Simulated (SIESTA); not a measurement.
**Input and output of a self-consistent single point for a (111) slab of Si (cut from a parent of space group no. 227; 4 atoms in the cell) (SIESTA)**

Computed with SIESTA with GGA PBEsol, numerical atomic orbitals DZP, PseudoDojo PBEsol standard norm-conserving potentials (rewritten from UPF to PSML).

Input as run:

```
# files in the folder: Si.psml (PseudoDojo PBEsol standard)
SystemName  Si
SystemLabel siesta

NumberOfAtoms                4
NumberOfSpecies              1
%block ChemicalSpeciesLabel
  1 14 Si
%endblock ChemicalSpeciesLabel
LatticeConstant              1.0 Ang
%block LatticeVectors
     3.828777000    0.000000000    0.000000000
     1.914388000    3.315818000    0.000000000
     0.000000000    0.000000000   19.470895000
%endblock LatticeVectors
AtomicCoordinatesFormat      Bohr
%block AtomicCoordinatesAndAtomicSpecies
     2.713252235    1.566496975   13.228084634  1
     2.713252235    1.566496975   17.658934260  1
     6.330918263    3.655157519   19.135724692  1
     6.330918263    3.655157519   23.566574317  1
%endblock AtomicCoordinatesAndAtomicSpecies

XC.functional                GGA
XC.authors                   PBEsol
PAO.BasisSize                DZP
PAO.EnergyShift              0.01 Ry
MeshCutoff                   350 Ry
%block kgrid.MonkhorstPack
    7   0   0  0.0
    0   7   0  0.0
    0   0   1  0.0
%endblock kgrid.MonkhorstPack
OccupationFunction           FD
ElectronicTemperature        0.01 eV

MaxSCFIterations             150
SCF.Mixer.Method             Pulay
SCF.Mixer.Weight             0.25
SCF.Mixer.History            8
SCF.DM.Tolerance             1.0E-05
Diag.ParallelOverK           true
WriteForces                  true
```

Output (repeated stretches shortened):

```
reinit: Reading from file input.fdf

reinit: System Name: Si
reinit: System Label: siesta

coor:   Atomic-coordinates input format  =     Cartesian coordinates
coor:                                            (in Bohr units)

siesta: Atomic coordinates (Bohr) and species
siesta:      2.71325   1.56650  13.22808  1        1
siesta:      2.71325   1.56650  17.65893  1        2
siesta:      6.33092   3.65516  19.13572  1        3
siesta:      6.33092   3.65516  23.56657  1        4

siesta: System type = slab

initatomlists: Number of atoms, orbitals, and projectors:      4    52    72

siesta: ******************** Simulation parameters ****************************
redata: Spin configuration                          = none
redata: Time-Reversal Symmetry                      = T
redata: Number of Atomic Species                    =        1
redata: Mesh Cutoff                                 =   350.0000 Ry
redata: Net charge of the system                    =     0.0000 |e|
redata: Min. number of SCF Iter                     =        0
redata: Max. number of SCF Iter                     =      150
redata: SCF convergence failure will abort job
redata: SCF mix quantity                            = Hamiltonian
redata: Mix DM or H after convergence               =   F
redata: Recompute H after scf cycle                 =   F
redata: Mix DM in first SCF step                    =   T
redata: No kicks to SCF
redata: DM Mixing Weight for Kicks                  =     0.5000
redata: Require Harris convergence for SCF          =   F
redata: Harris energy tolerance for SCF             =     0.000100 eV
redata: Require DM convergence for SCF              =   T
redata: DM tolerance for SCF                        =     0.000010
redata: Require EDM convergence for SCF             =   F
redata: EDM tolerance for SCF                       =     0.001000 eV
redata: Require H convergence for SCF               =   T
redata: Hamiltonian tolerance for SCF               =     0.001000 eV
redata: Require (free) Energy convergence for SCF   =   F
redata: (free) Energy tolerance for SCF             =     0.000100 eV
redata: Using DFT-D3 dispersion                     =   F
redata: Using Saved Data (generic)                  =   F
redata: Method of Calculation                       = Diagonalization
redata: Electronic Temperature                      =   116.0452 K
redata: Number of TDED substeps                     =        3
redata: Dynamics option                             = Single-point calculation
redata: Save all siesta data in one NC              =   F
redata: ***********************************************************************

%block SCF.Mixers
  Pulay
%endblock SCF.Mixers

%block SCF.Mixer.Pulay
  # Mixing method
  method pulay
  variant stable

  # Mixing options
  weight 0.2500
  weight.linear 0.2500
  history 8
%endblock SCF.Mixer.Pulay

DM_history_depth set to one: no extrapolation allowed by default for geometry relaxation
Size of DM history Fstack: 1
Total number of electrons:    16.000000
Total ionic charge:    16.000000

* ProcessorY, Blocksize:    1  53

* Orbital distribution balance (max,min):    52    52

 Kpoints in:           28 . Kpoints trimmed:           25

siesta: k-grid: Number of k-points = 25
siesta: k-points from Monkhorst-Pack grid
siesta: k-cutoff (effective) =     9.735 Ang
siesta: k-point supercell and displacements
siesta: k-grid:     7     0     0      0.000
siesta: k-grid:     0     7     0      0.000
siesta: k-grid:     0     0     1      0.000

diag: Algorithm                                     = D&C
diag: Parallel over k                               =   F
diag: Use parallel 2D distribution                  =   F
diag: Parallel block-size                           = 53
diag: Parallel distribution                         =     1 x     1
diag: Used triangular part                          = Lower
diag: Absolute tolerance                            =  0.100E-15
diag: Orthogonalization factor                      =  0.100E-05
diag: Memory factor                                 =  1.0000

superc: Internal auxiliary supercell:     5 x     5 x     1  =      25
superc: Number of atoms, orbitals, and projectors:    100   1300   1800

                        Single-point calculation

superc: Internal auxiliary supercell:     5 x     5 x     1  =      25
superc: Number of atoms, orbitals, and projectors:    100   1300   1800

outcell: Unit cell vectors (Ang):
        3.828777    0.000000    0.000000
        1.914388    3.315818    0.000000
        0.000000    0.000000   19.470895

outcell: Cell vector modules (Ang)   :    3.828777    3.828777   19.470895
outcell: Cell angles (23,13,12) (deg):     90.0000     90.0000     60.0000
outcell: Cell volume (Ang**3)        :    247.1933
new_DM -- step:     1
Initializing Density Matrix...

Attempting to read DM from file... Failed...
DM filled with atomic data:

InitMesh: MESH = 40 x 40 x 240 = 384000
InitMesh: Mesh cutoff (required, used) =   350.000   402.199 Ry

stepf: Fermi-Dirac step function

        iscf     Eharris(eV)        E_KS(eV)     FreeEng(eV)     dDmax    Ef(eV) dHmax(eV)
   scf:    1     -456.959321     -454.871239     -454.872666  1.631427 -4.229505  2.639708
   scf:    2     -455.217420     -455.198424     -455.199879  0.045258 -4.283812  0.870590
   scf:    3     -455.237915     -455.221301     -455.222847  0.024103 -4.384475  0.468621
   scf:    4     -455.241779     -455.234370     -455.235747  0.033273 -4.574329  0.082873
   scf:    5     -455.235233     -455.234986     -455.236401  0.007559 -4.597241  0.036879
   scf:    6     -455.235046     -455.235033     -455.236443  0.000434 -4.598987  0.022297
   scf:    7     -455.235041     -455.235063     -455.236457  0.000936 -4.604195  0.015104
   scf:    8     -455.235034     -455.235061     -455.236477  0.000977 -4.600216  0.008055
   scf:    9     -455.235076     -455.235070     -455.236480  0.000254 -4.599985  0.003993
   scf:   10     -455.235072     -455.235072     -455.236481  0.000056 -4.599967  0.000432
   scf:   11     -455.235071     -455.235071     -455.236481  0.000011 -4.599958  0.000122
   scf:   12     -455.235071     -455.235071     -455.236481  0.000003 -4.599943  0.000001

SCF Convergence by DM+H criterion
max |DM_out - DM_in|         :     0.0000033234
max |H_out - H_in|      (eV) :     0.0000013039
SCF cycle converged after 12 iterations

Using DM_out to compute the final energy and forces

siesta: E_KS(eV) =             -455.2351

siesta: E_KS - E_eggbox =      -455.2351

siesta: Atomic forces (eV/Ang):
     1   -0.000000   -0.000000   -0.125960
     2   -0.000026   -0.000014    0.004572
     3    0.000023    0.000012   -0.004641
     4    0.000001    0.000001    0.125907
   Tot   -0.000002   -0.000001   -0.000123
   Max    0.125960
   Res    0.051447    sqrt( Sum f_i^2 / 3N )
   Max    0.125960    constrained

Stress tensor Voigt[x,y,z,yz,xz,xy] (kbar):       33.52       33.52       -4.45       -0.00       -0.00       -0.00
(Free)E + p*V (eV/cell)     -458.4550
Target enthalpy (eV/cell)     -455.2365

siesta: Program's energy decomposition (eV):
siesta: Ebs     =      -143.631155
siesta: Eions   =       845.432444
siesta: Ena     =       316.601836
siesta: Ekin    =       153.271264
siesta: Enl     =        69.148051
siesta: Eso     =         0.000000
siesta: Edftu   =         0.000000
siesta: DEna    =         9.610305
siesta: DUscf   =         0.526661
siesta: DUext   =         0.000000
siesta: Ex      =      -138.717416
siesta: Ec      =       -20.243328
siesta: Exc     =      -158.960744
siesta: Eharris =      -455.235071
siesta: Etot    =      -455.235071
siesta: FreeEng =      -455.236481

siesta: Atomic forces (eV/Ang):
siesta:      1   -0.000000   -0.000000   -0.125960
siesta:      2   -0.000026   -0.000014    0.004572
siesta:      3    0.000023    0.000012   -0.004641
siesta:      4    0.000001    0.000001    0.125907
siesta: ----------------------------------------
siesta:    Tot   -0.000002   -0.000001   -0.000123

siesta: Stress tensor (static) (eV/Ang**3):
siesta:     0.020919   -0.000000   -0.000000
siesta:    -0.000000    0.020920   -0.000000
siesta:    -0.000000   -0.000000   -0.002778

siesta: Cell volume =        247.193287 Ang**3

siesta: Pressure (static):
siesta:                Solid            Molecule  Units
siesta:          -0.00014181         -0.00015188  Ry/Bohr**3
siesta:          -0.01302043         -0.01394471  eV/Ang**3
siesta:         -20.86102269        -22.34189463  kBar

siesta: Electric dipole (a.u.)  =    0.000000   -0.000000   -0.000000
siesta: Electric dipole (Debye) =    0.000000   -0.000000   -0.000000
```

The run converged in 12 iterations.

The starting cell has typed, rounded lattice constants, without a prior relaxation at this level. The slab is cut from that crystal, and its faces are unrelaxed. Its lattice was rescaled by up to half a per cent. Spin polarisation is off, though cut faces can carry moments; the slab shows no gap. Values carry the incompleteness of an atom-centred basis.
